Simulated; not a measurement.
DFT, PBE, plane waves, the program's default PAW files: fcc Cu, atoms displaced (Cu108), 108 atoms. Basis and mesh were picked for this test and aren't claimed converged.

```yaml
cell: 10.85, 10.85, 10.85 Å; 90, 90, 90°
distance_to_the_nearest_atom: 2.43 to 2.53 Å
task: single point
k mesh: 2×2×2
hamiltonian.xc: pbe
kind_of_files: paw
scf.occupations.method: fermi_dirac
scf.occupations.width: 0.1 eV
scf.eigensolver.kind: davidson
output.forces: true
memory maximum (--max-ram): 600GiB
accuracy: medium (default)
basis.precision: auto (default)
basis.xc_grid: 2 (default)
scf.mixing.algorithm: auto (default)
scf.mixing.preconditioner: auto (default)
scf.convergence.dr2_threshold: 1e-06 (default)
scf.lower_state_search: light (default)
k-points after symmetry: 8
bands_at_the_start: 1134
electrons: 2052
plane waves at Γ: 24885
cutoff (eV): 420
FFT grid: 75×75×75
symmetry_operations: 1
```

Machine: one whole node with four NVIDIA GB200 cards and two Grace (Neoverse V2) sockets of 72 cores, of which 136 in all may be used; each card has its host threads on the socket beside it.

Run on 1 card, 32 host threads, it takes 6.7 s from launch to exit:

```bash
OMP_NUM_THREADS=32 DFT_TIMINGS=1 dft run --backend cuda --devices 1 --threads 32 --max-ram 600GiB --events-out run.ndjson --runs-dir run.runs --progress --plain run.yaml
```

From its output:

```
precision: basis.precision auto
Crystal: 108 atoms, lattice volume = 1275.524 Å³
Basis set: ecut = 420 eV, 24885 PW (Γ), exchange–correlation on 150×150×150 points (8 copies of the dense FFT grid, shifted against one another)
Bands: 1134, of which v1, the nominal top of the filled ones, is band 1026 counted from 1 (1025 counted from 0)
Symmetry: 1 space group operations
k-points: 8
Initial density: superposition of atomic densities (neutral atoms: chi_scale 0, normalization atom), corrected by the library's trained network
Initial wavefunctions: pseudopotential atomic-orbital guess
Eigensolver: davidson (8 slots)
Real-arithmetic eigensolve: used at every k-point from the start
Memory: 25.18 GiB modelled of 545.45 GiB budget (scf loop, 5 %)
Memory: 9.08 GiB modelled of 545.45 GiB budget (cold-start seed, 2 %)
Memory: 6.26 GiB modelled of 545.45 GiB budget (energy derivatives, 1 %)
preconditioner: auto → Kerker
...
── phase timings ───────────────────────
phase                  total
diag                  4.905s
density               0.391s
forces                0.131s
complement_search     0.089s
potential             0.079s
mixing                0.050s
paw_out               0.006s
fermi                 0.006s
xc_out                0.003s
energy                0.001s
energy_assemble       0.001s
hubbard               0.000s
work_function         0.000s
charged_cell          0.000s
efg                   0.000s
Σ                     5.663s
```

Times are medians of repeated runs, from launch to exit, start-up of the cards included. No other job ran on the node; its own services took about 4 cores, and under one core (or 1.5 %) of those that a run was pinned to. Unless noted, each process is bound to its own block of adjacent cores. The times hold for this build (release build for Arm (Neoverse V2), with CUDA, one process with threads). Scratch files lie in a memory file system.

Task: What holds this run back, and which change relieves it on the same cores with the result kept within 1.0 meV/atom in energy, 10 meV/Å in forces (largest component)?

Result: The largest part is band solves (diag), 73 % of the time. The iterations made 203589 applications of H to a band, on 8 k-points in 8 slots. One change that relieves it (others may too): going from scf.eigensolver.kind = davidson to scf.eigensolver.kind = auto (default), the fastest among the values tried that keep the result: 6.7 s to 2.9 s (2.3× as fast). The largest move is in band solves (diag): 4.9 s to 1.3 s. The band solves carry the change: the iterations make 203589 against 131570 applications of H to a band, at 0.024 against 0.01 ms of diag time each. As resolved by the program: band solver davidson against band_cg. These two results differ by: energy under 0.001 meV/atom, forces (largest component) 0.014 meV/Å. Others tried: scf.eigensolver.real_solve = false, scf.eigensolver.kind = auto (default) (4.6 s); scf.eigensolver.kind = davidson, scf.eigensolver.mixed_precision = true (16 s); scf.eigensolver.kind = auto (default), scf.eigensolver.mixed_precision = true (16 s).

Keys are those of the program.
